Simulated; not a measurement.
The parent structure is BaTiO3 in the cubic perovskite structure (space group Pm-3m, No. 221; a = 3.9940 Å).

Method: plane-wave PAW DFT at the r2SCAN level (unnamed code 500 eV), without spin-orbit coupling.

For the base:

- Width of the top valence band = 0.96 eV

One thing is altered: every lattice vector is shortened by 2.92 %; the atoms relax in the strained cell.

Estimate the effect on the width of the top valence band, energy relative to the base and hole mass.

The width of the top valence band goes up by 0.057 eV (0.96 eV → 1.01 eV); the energy increases by 61 meV/atom; the hole mass (degenerate bands, along [100]) amounts to 0.31, 1.0, 1.0 mₑ (at Γ).

The levels and masses belong to the bands next to the band gap. Effective masses come from finite differences of ±0.01 Å⁻¹. Stability against distortions was not tested. The final runs are not spin-polarised. Many cubic perovskites are stable only at high temperature; tilts and polar distortions were not tested. This is not the structure that BaTiO3 has at room temperature and ambient pressure.
